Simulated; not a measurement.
Consider this model of amorphous Si48H6 on silicon (110). The frame is taken from a snapshot of dynamics held at 810 K (mean kinetic temperature of the stretch 838 K), run with the CHGNet potential and a short-range wall. The film was packed at a set density and make-up, and crystal atoms are held in the hot stages. The stretch lasted under a few ps.

```xyz
110
Lattice="10.9400 0.0000 0.0000 0.0000 7.7358 0.0000 0.0000 0.0000 26.8680" Properties=species:S:1:pos:R:3 pbc="T T T"
Si     2.9418     7.3064     0.1772
Si     1.2856     1.3353    26.7145
Si     2.7821     3.5034    26.7114
Si     1.4038     5.1862     0.4274
Si     8.4100     7.3912     0.2150
Si     6.9863     1.6471     0.3529
Si     8.1173     3.6635     0.0490
Si     6.9584     5.7680     0.0603
Si     4.1224     7.5223     2.2135
Si     0.1628     1.5395     2.1515
Si     3.9435     3.5821     2.0351
Si    10.9313     5.5567     2.2663
Si     9.5894     7.5592     2.2868
Si     5.3569     1.8030     2.3429
Si     9.5668     3.7144     1.9410
Si     5.4161     5.6037     1.9992
Si     2.7350     0.0000     4.1679
Si     1.3675     1.9339     4.1679
Si     2.7350     3.8679     4.1679
Si     1.3675     5.8018     4.1679
Si     8.2050     0.0000     4.1679
Si     6.8375     1.9339     4.1679
Si     8.2050     3.8679     4.1679
Si     6.8375     5.8018     4.1679
Si     4.1025     0.0000     6.1018
Si     0.0000     1.9339     6.1018
Si     4.1025     3.8679     6.1018
Si     0.0000     5.8018     6.1018
Si     9.5725     0.0000     6.1018
Si     5.4700     1.9339     6.1018
Si     9.5725     3.8679     6.1018
Si     5.4700     5.8018     6.1018
Si     2.7350     0.0000     8.0357
Si     1.3675     1.9339     8.0357
Si     2.7350     3.8679     8.0357
Si     1.3675     5.8018     8.0357
Si     8.2050     0.0000     8.0357
Si     6.8375     1.9339     8.0357
Si     8.2050     3.8679     8.0357
Si     6.8375     5.8018     8.0357
Si     4.2182     0.0748    10.2838
Si    10.6285     1.8330     9.6804
Si     4.1589     3.7551     9.9949
Si    10.7058     5.7062     9.9104
Si     9.3845     0.0606     9.9033
Si     5.5237     2.0126     9.7424
Si     9.4519     3.8702    10.0077
Si     5.4517     5.8429    10.0912
Si     2.4973     0.0008    12.0082
Si     1.2546     1.9531    11.8459
Si     2.6000     3.8095    11.8036
Si     0.9551     5.7344    11.9530
Si     8.2429     0.1051    11.9703
Si     6.8881     1.9442    11.7635
Si     8.3355     3.8117    12.0316
Si     6.9567     5.8322    11.9805
Si    10.1204     0.8840    25.2634
Si    10.1538     7.5821    15.4675
Si     4.4133     4.5995    16.0818
Si     3.3132     7.1930    14.0252
Si     4.4000     3.7368    13.4303
Si    10.3149     2.7076    22.9861
Si     0.1751     5.3406    18.5837
Si     5.9119     0.4876    16.3230
Si     1.0842     1.4341    18.9632
Si     2.4241     6.0021    15.8279
Si     0.0962     1.9294    14.2775
Si     9.4694     3.8741    14.0639
Si     2.5741     4.6641    21.1927
Si     8.9202     3.2743    21.0431
Si     7.7254     3.3896    15.4549
Si     0.8200     7.7128    20.8671
Si     3.4320     2.1953    18.7348
Si     1.0775     0.9620    22.9920
Si     8.3673     0.7999    16.6934
Si     5.2873     5.7725    13.6989
Si    10.3993     6.1102    26.0577
Si     0.6047     4.6881    22.4197
Si     7.1461     3.1681    19.2703
Si     7.6999     6.1952    23.3141
Si     6.4200     7.0906    25.0824
Si     0.1110     5.6767    14.2360
Si     3.1367     7.0492    20.8581
Si     3.9291     6.9097    24.8688
Si     1.7571     2.6969    24.7137
Si     3.1414     7.5358    18.4322
Si     6.0719     1.9793    13.8902
Si    10.0020     5.7412    20.7427
Si     5.1496     2.3720    20.2322
Si     3.4814     1.2251    23.6165
Si     4.6863     2.4377    16.8043
Si     1.0088     7.2644    17.2661
Si     9.0818     4.2405    24.8046
Si     6.3908     5.3214    19.1894
Si     5.0040     4.3245    21.6478
Si     4.7724     0.5478    21.7818
Si     8.5916     2.7620    17.5131
Si    10.9116     3.2236    17.8430
Si     3.3197     1.8690    14.8491
Si     2.5991     4.5326    18.3175
Si     0.2616     6.4426    23.7676
Si     3.0327     4.7977    23.8443
Si     6.1821     6.3701    21.3700
Si     5.1547     6.4192    17.7122
H      5.3543     4.0142    23.1362
H      8.8691     1.8299    20.6252
H      5.8654     1.8881    26.3036
H      8.7853     7.2313    23.1315
H      8.4903     7.6241    17.9323
H      1.0257     2.6281    15.1523
```

Method: PBE, scalar-relativistic without spin-orbit coupling (plane waves to 420 eV, PAW). Sampling: a 1×2×1 Γ-centred mesh; Fermi-Dirac width 0.1 eV; no spin polarisation.

**Question.** What static pressure (without the ions' kinetic part) does the frame have on this sampling and cutoff?

**Answer.** -13.1 kbar

**Question.** Predict the force on each atom.

**Answer.** 
| atom | Fx | Fy | Fz |
|---|---|---|---|
| Si1 | -1.11 | -0.67 | -0.35 |
| Si2 | -0.28 | -0.31 | 1.10 |
| Si3 | 0.52 | -0.63 | 0.70 |
| Si4 | -0.47 | 2.52 | -0.19 |
| Si5 | 1.45 | 2.16 | 0.45 |
| Si6 | -0.56 | -0.05 | 0.97 |
| Si7 | 0.22 | 0.45 | 0.00 |
| Si8 | -1.66 | -1.86 | 0.74 |
| Si9 | -0.18 | 0.46 | 0.01 |
| Si10 | -0.37 | 1.85 | -0.86 |
| Si11 | 0.06 | 1.16 | 0.14 |
| Si12 | 0.12 | 0.47 | 0.16 |
| Si13 | 0.18 | -0.62 | -0.39 |
| Si14 | 1.31 | -0.68 | -0.80 |
| Si15 | 0.04 | -1.20 | 1.24 |
| Si16 | 0.73 | -0.37 | 0.61 |
| Si17 | 0.01 | -0.23 | -0.25 |
| Si18 | 0.11 | -0.12 | -0.27 |
| Si19 | 0.04 | -0.09 | -0.58 |
| Si20 | -0.10 | -0.29 | 0.23 |
| Si21 | -0.18 | -0.13 | 0.04 |
| Si22 | -0.17 | 0.10 | 0.21 |
| Si23 | 0.24 | -0.17 | -1.06 |
| Si24 | -0.47 | -0.39 | -0.90 |
| Si25 | 0.05 | -0.11 | 0.03 |
| Si26 | -0.01 | -0.06 | -0.13 |
| Si27 | 0.09 | -0.09 | -0.14 |
| Si28 | 0.03 | -0.05 | 0.04 |
| Si29 | 0.02 | 0.01 | 0.01 |
| Si30 | 0.04 | -0.05 | -0.01 |
| Si31 | 0.18 | -0.08 | -0.09 |
| Si32 | -0.10 | 0.01 | 0.02 |
| Si33 | 0.45 | 0.00 | 1.16 |
| Si34 | -0.04 | -0.14 | -0.27 |
| Si35 | 0.12 | 0.06 | 0.24 |
| Si36 | -0.35 | -0.10 | 0.48 |
| Si37 | -1.04 | -0.17 | -1.27 |
| Si38 | 1.31 | -0.10 | -2.16 |
| Si39 | -0.55 | 0.14 | -0.05 |
| Si40 | -0.39 | 0.11 | 0.41 |
| Si41 | -1.16 | -0.13 | -1.37 |
| Si42 | 2.32 | 2.01 | 1.44 |
| Si43 | -1.20 | 2.11 | -0.43 |
| Si44 | 1.15 | 1.76 | -0.28 |
| Si45 | 0.07 | -2.41 | 1.48 |
| Si46 | -0.78 | -1.24 | 3.05 |
| Si47 | -0.23 | -1.22 | -0.55 |
| Si48 | 0.50 | -0.78 | -0.31 |
| Si49 | -0.61 | -0.66 | -1.41 |
| Si50 | -1.48 | -0.67 | 0.52 |
| Si51 | 0.21 | 0.55 | 0.22 |
| Si52 | 1.41 | 0.44 | -0.01 |
| Si53 | 0.48 | -0.69 | 0.21 |
| Si54 | 0.07 | 0.23 | -0.68 |
| Si55 | -0.90 | 0.54 | -0.06 |
| Si56 | 0.11 | -0.02 | -0.13 |
| Si57 | 0.27 | -0.42 | 0.42 |
| Si58 | 1.27 | 1.16 | -0.86 |
| Si59 | 0.39 | 2.01 | -0.18 |
| Si60 | 1.33 | 0.67 | 0.89 |
| Si61 | -1.22 | -1.43 | 0.09 |
| Si62 | -0.37 | 0.89 | 0.95 |
| Si63 | 0.75 | 0.86 | 0.78 |
| Si64 | 1.24 | 0.37 | -0.91 |
| Si65 | -0.34 | 0.38 | -0.09 |
| Si66 | -1.00 | -0.83 | -0.86 |
| Si67 | -0.93 | -0.66 | -1.62 |
| Si68 | 1.03 | -0.42 | -0.08 |
| Si69 | 1.45 | 0.58 | -0.57 |
| Si70 | -0.14 | 0.14 | -0.40 |
| Si71 | -1.31 | 0.33 | -0.57 |
| Si72 | -0.35 | -0.06 | -0.37 |
| Si73 | -0.89 | 0.28 | -0.33 |
| Si74 | -0.14 | -0.76 | -0.05 |
| Si75 | -1.24 | -3.33 | -0.28 |
| Si76 | 0.20 | 0.83 | 0.87 |
| Si77 | 0.42 | -0.86 | -1.02 |
| Si78 | -0.18 | -0.88 | -0.76 |
| Si79 | -0.11 | -0.06 | 1.04 |
| Si80 | -0.13 | -0.77 | 0.22 |
| Si81 | -1.19 | -0.43 | -0.30 |
| Si82 | 0.32 | -0.08 | 0.39 |
| Si83 | -1.83 | -0.98 | -1.26 |
| Si84 | 0.53 | 0.45 | 0.22 |
| Si85 | 0.82 | 0.64 | -0.68 |
| Si86 | 0.86 | -0.76 | 0.78 |
| Si87 | -0.43 | 0.36 | 1.71 |
| Si88 | 0.92 | 0.09 | -0.48 |
| Si89 | 0.53 | -0.05 | 1.05 |
| Si90 | -0.84 | -0.42 | 0.86 |
| Si91 | -0.34 | -0.88 | -0.01 |
| Si92 | -0.83 | -0.38 | 0.21 |
| Si93 | 0.64 | 0.69 | -0.67 |
| Si94 | 0.38 | 0.85 | 1.03 |
| Si95 | -0.78 | -0.31 | 0.70 |
| Si96 | 0.92 | 0.47 | -0.49 |
| Si97 | 1.03 | 2.22 | 0.38 |
| Si98 | -0.43 | -0.60 | -0.31 |
| Si99 | 1.01 | -0.10 | -0.20 |
| Si100 | -0.40 | 0.20 | 0.89 |
| Si101 | 0.32 | 1.68 | 1.30 |
| Si102 | -0.75 | -0.07 | -0.22 |
| Si103 | 0.52 | -0.47 | 0.28 |
| Si104 | -1.15 | -0.18 | -1.57 |
| H105 | -0.17 | -0.26 | -0.30 |
| H106 | 0.52 | -0.62 | -0.33 |
| H107 | -0.43 | -0.08 | -0.74 |
| H108 | 0.18 | 0.02 | -0.06 |
| H109 | -0.08 | -0.06 | -0.18 |
| H110 | 0.90 | 0.48 | 0.82 |
(forces in eV/Å)
